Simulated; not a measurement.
These are PBE (plane waves to 420 eV, PAW) values and carry that method's errors.

Plane-averaged electrostatic potential energy along the normal, in eV from the highest filled level, for the (100) surface of germanium, from a spin-polarised start, 2 pairs of surface atoms bonded, Cl on both atoms of one pair (paired Ge at depth 0.0 Å) alone (bottom of the slab: built like the top, H on every dangling bond, free):

```json
[
 {"z (Å)": "4.08", "V (eV)": "4.69"},
 {"z (Å)": "4.37", "V (eV)": "4.69"},
 {"z (Å)": "4.67", "V (eV)": "4.69"},
 {"z (Å)": "4.96", "V (eV)": "4.69"},
 {"z (Å)": "5.25", "V (eV)": "4.69"},
 {"z (Å)": "5.54", "V (eV)": "4.69"},
 {"z (Å)": "5.83", "V (eV)": "4.69"},
 {"z (Å)": "6.12", "V (eV)": "4.69"},
 {"z (Å)": "6.42", "V (eV)": "4.68"},
 {"z (Å)": "6.71", "V (eV)": "4.67"},
 {"z (Å)": "7.00", "V (eV)": "4.65"},
 {"z (Å)": "7.29", "V (eV)": "4.60"},
 {"z (Å)": "7.58", "V (eV)": "4.47"},
 {"z (Å)": "7.87", "V (eV)": "4.17"},
 {"z (Å)": "8.17", "V (eV)": "3.24"},
 {"z (Å)": "8.46", "V (eV)": "2.56"},
 {"z (Å)": "8.75", "V (eV)": "2.78"},
 {"z (Å)": "9.04", "V (eV)": "1.43"},
 {"z (Å)": "9.33", "V (eV)": "-1.02"},
 {"z (Å)": "9.62", "V (eV)": "-2.95"},
 {"z (Å)": "9.92", "V (eV)": "-3.78"},
 {"z (Å)": "10.21", "V (eV)": "-3.73"},
 {"z (Å)": "10.50", "V (eV)": "-3.88"},
 {"z (Å)": "10.79", "V (eV)": "-3.89"},
 {"z (Å)": "11.08", "V (eV)": "-4.10"},
 {"z (Å)": "11.37", "V (eV)": "-3.59"},
 {"z (Å)": "11.67", "V (eV)": "-2.82"},
 {"z (Å)": "11.96", "V (eV)": "-2.56"},
 {"z (Å)": "12.25", "V (eV)": "-3.17"},
 {"z (Å)": "12.54", "V (eV)": "-3.66"},
 {"z (Å)": "12.83", "V (eV)": "-3.30"},
 {"z (Å)": "13.12", "V (eV)": "-2.68"},
 {"z (Å)": "13.42", "V (eV)": "-2.77"},
 {"z (Å)": "13.71", "V (eV)": "-3.40"},
 {"z (Å)": "14.00", "V (eV)": "-3.82"},
 {"z (Å)": "14.29", "V (eV)": "-3.33"},
 {"z (Å)": "14.58", "V (eV)": "-2.65"},
 {"z (Å)": "14.87", "V (eV)": "-2.73"},
 {"z (Å)": "15.17", "V (eV)": "-3.44"},
 {"z (Å)": "15.46", "V (eV)": "-3.85"},
 {"z (Å)": "15.75", "V (eV)": "-3.32"},
 {"z (Å)": "16.04", "V (eV)": "-2.67"},
 {"z (Å)": "16.33", "V (eV)": "-2.70"},
 {"z (Å)": "16.62", "V (eV)": "-3.45"},
 {"z (Å)": "16.92", "V (eV)": "-3.81"},
 {"z (Å)": "17.21", "V (eV)": "-3.26"},
 {"z (Å)": "17.50", "V (eV)": "-2.66"},
 {"z (Å)": "17.79", "V (eV)": "-2.70"},
 {"z (Å)": "18.08", "V (eV)": "-3.40"},
 {"z (Å)": "18.37", "V (eV)": "-3.66"},
 {"z (Å)": "18.67", "V (eV)": "-3.05"},
 {"z (Å)": "18.96", "V (eV)": "-2.40"},
 {"z (Å)": "19.25", "V (eV)": "-2.73"},
 {"z (Å)": "19.54", "V (eV)": "-3.74"},
 {"z (Å)": "19.83", "V (eV)": "-4.53"},
 {"z (Å)": "20.12", "V (eV)": "-4.67"},
 {"z (Å)": "20.42", "V (eV)": "-4.28"},
 {"z (Å)": "20.71", "V (eV)": "-3.48"},
 {"z (Å)": "21.00", "V (eV)": "-3.01"},
 {"z (Å)": "21.29", "V (eV)": "-2.00"},
 {"z (Å)": "21.58", "V (eV)": "-0.29"},
 {"z (Å)": "21.87", "V (eV)": "1.56"},
 {"z (Å)": "22.17", "V (eV)": "2.69"},
 {"z (Å)": "22.46", "V (eV)": "2.66"},
 {"z (Å)": "22.75", "V (eV)": "2.02"},
 {"z (Å)": "23.04", "V (eV)": "1.86"},
 {"z (Å)": "23.33", "V (eV)": "2.51"},
 {"z (Å)": "23.62", "V (eV)": "3.82"},
 {"z (Å)": "23.92", "V (eV)": "5.00"},
 {"z (Å)": "24.21", "V (eV)": "5.44"},
 {"z (Å)": "24.50", "V (eV)": "5.60"},
 {"z (Å)": "24.79", "V (eV)": "5.65"},
 {"z (Å)": "25.08", "V (eV)": "5.67"},
 {"z (Å)": "25.37", "V (eV)": "5.68"},
 {"z (Å)": "25.67", "V (eV)": "5.68"},
 {"z (Å)": "25.96", "V (eV)": "5.68"},
 {"z (Å)": "26.25", "V (eV)": "5.69"},
 {"z (Å)": "26.54", "V (eV)": "5.69"},
 {"z (Å)": "26.83", "V (eV)": "5.69"},
 {"z (Å)": "27.12", "V (eV)": "5.69"},
 {"z (Å)": "27.42", "V (eV)": "5.69"}
]
```

Slab: 42 atoms, 15.2 Å thick at the start with caps and adatoms; k 4x4x1, smearing 0.025 eV, dipole-corrected; 4 atoms held, the rest relaxed; no symmetry held; spin-polarised from one start with parallel moments (other orders not tried), no spin-orbit, no U. The starting moment vanished. It is one candidate, not shown to be the stable structure of the face.

The surface cell has an area of 66.36 Å². What dipole along the normal does the step between the two vacuum levels imply?

the top vacuum level lies 1.00 eV above the bottom one; p = −ε₀ A ΔV (ε₀ = 0.005526 e/(V·Å)) gives -0.37 e·Å a cell.
